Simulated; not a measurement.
Consider the energy of configuration A over configuration B. The value is E(A) − E(B).

Cell A: a slab of Ti (hcp, P6₃/mmc) cut along (0001), 37 atoms, hexagonal cell of 8.82 Å (67.4 Å²), symmetry P3m1 within 0.02 Å, 8.4 Å thick under 17 Å of vacuum, in-plane vectors held at the crystal's; planes from bottom to top: Ti9 × 4 | W, its two faces unlike (dipole correction applied); added, foreign or displaced atoms, above the top plane: W bound to 3 Ti at 2.44 Å; spin state with PBE: run without spin, k-point mesh 5×5×1.
```xyz
37
Lattice="8.8187 0.0000 0.0000 -4.4094 7.6372 0.0000 0.0000 0.0000 25.2720" Properties=species:S:1:pos:R:3 pbc="T T T"
Ti     0.0116    -0.0067     8.1539
Ti    -0.0074     1.6929    10.3047
Ti     0.0027    -0.0016    12.8839
Ti     0.1326     1.7737    15.0462
Ti     7.3489     2.5591     8.1539
Ti    -1.4698     4.2334    10.3319
Ti     7.3489     2.5489    12.8839
Ti    -1.4698     4.2771    15.0085
Ti     5.8944     5.1003     8.1385
Ti    -2.9478     6.7934    10.3319
Ti     5.9233     5.1170    12.7155
Ti    -2.9100     6.7716    15.0085
Ti     2.9396    -0.0175     8.1385
Ti     2.9396     1.7001    10.2566
Ti     2.9396    -0.0510    12.7155
Ti     2.9396     1.7084    14.7648
Ti     1.4625     2.5415     8.1040
Ti     1.4723     4.2414    10.2566
Ti     1.4206     2.5173    12.6115
Ti     1.4795     4.2373    14.7648
Ti    -0.0152     5.1003     8.1385
Ti     0.0082     6.7934    10.3319
Ti    -0.0441     5.1170    12.7155
Ti    -0.0296     6.7716    15.0085
Ti     5.8676    -0.0067     8.1539
Ti     5.8865     1.6929    10.3047
Ti     5.8764    -0.0016    12.8839
Ti     5.7465     1.7737    15.0462
Ti     4.4167     2.5415     8.1040
Ti     4.4068     4.2414    10.2566
Ti     4.4586     2.5173    12.6115
Ti     4.3996     4.2373    14.7648
Ti     2.9396     5.0999     8.1040
Ti     2.9396     6.7972    10.3047
Ti     2.9396     5.1483    12.6115
Ti     2.9396     6.6355    15.0462
W      2.9396     3.3943    16.5311
```

Cell B: a slab of Ti (hcp, P6₃/mmc) cut along (0001), 37 atoms, hexagonal cell of 8.82 Å (67.4 Å²), symmetry P3m1 within 0.02 Å, 8.5 Å thick under 17 Å of vacuum, in-plane vectors held at the crystal's; planes from bottom to top: Ti9 × 4 | W, its two faces unlike (dipole correction applied); added, foreign or displaced atoms, above the top plane: W bound to 3 Ti at 2.45 Å; spin state with PBE: run without spin, k-point mesh 5×5×1.
```
Ti36W
1.0
    8.81874     0.00000     0.00000
   -4.40937     7.63725     0.00000
    0.00000     0.00000    25.27204
Ti W
36 1
Direct
  0.00082   0.99868   0.32210
  0.11299   0.22316   0.40595
  0.00040   0.99454   0.50325
  0.11370   0.22352   0.58502
  0.00082   0.33548   0.32210
  0.11080   0.55587   0.40905
  0.00040   0.33919   0.50325
  0.11416   0.55251   0.59621
  0.00000   0.66667   0.32310
  0.11080   0.88826   0.40905
  0.00000   0.66667   0.50959
  0.11416   0.89499   0.59621
  0.33119   0.99868   0.32210
  0.44351   0.22316   0.40595
  0.32747   0.99454   0.50325
  0.44315   0.22352   0.58502
  0.33333   0.33333   0.31858
  0.44351   0.55368   0.40595
  0.33333   0.33333   0.49553
  0.44315   0.55297   0.58502
  0.33119   0.66585   0.32210
  0.44609   0.88971   0.40759
  0.32747   0.66627   0.50325
  0.43498   0.88416   0.59213
  0.66667   0.00000   0.32207
  0.77695   0.22058   0.40759
  0.66667   0.00000   0.50936
  0.78251   0.23169   0.59213
  0.66799   0.33548   0.32210
  0.77841   0.55587   0.40905
  0.67213   0.33919   0.50325
  0.77168   0.55251   0.59621
  0.66799   0.66585   0.32210
  0.77695   0.88971   0.40759
  0.67213   0.66627   0.50325
  0.78251   0.88416   0.59213
  0.33333   0.33333   0.65568
```

All numbers come from an electronic-structure code, plane waves with PAW, its PAW set soft_1, cutoff 420 eV, 500 eV for r2SCAN. The structures are at rest with PBE, within the held lattices; other levels are single points on them. Neutral cells; Fermi-Dirac smearing of at most 0.10 eV in the solids, energies taken to zero width. The lattices are those relaxed with PBE, so at other levels the solids can be strained, which adds to the spread. Larger cells are relaxed from a start prepared with the learned potential CHGNet, on a coarser mesh till forces fall under 0.03 eV/Å, which some starts already meet. A dispersion term (D3(BJ), or D4 for r2SCAN) was computed beside these levels and is taken off wherever the name lacks it. Space groups of crystals are read within 0.01 Å. No zero-point or thermal terms. Cells are local rest points, mostly with their start's symmetry. The runs are scalar-relativistic, without spin-orbit coupling. No correction for cell size. Cell A has symmetry P3m1 within 0.02 Å and got no random move, so less symmetric positions, which may lie lower, weren't tried. Cell B has symmetry P3m1 within 0.02 Å and got no random move, so less symmetric positions, which may lie lower, weren't tried.

Levels: PBE, PBE+D3(BJ), LDA, PBEsol, r2SCAN, r2SCAN+D4.

### Question
Do the levels agree on which is lower?

### Answer
A: PBE (-0.27), PBE+D3(BJ) (-0.27), LDA (-0.32), PBEsol (-0.29), r2SCAN (-0.23), r2SCAN+D4 (-0.23) (values in eV; within 0.05 eV of zero counts as too close to call). The levels shown span 0.09 eV, from LDA (-0.32) to r2SCAN (-0.23).
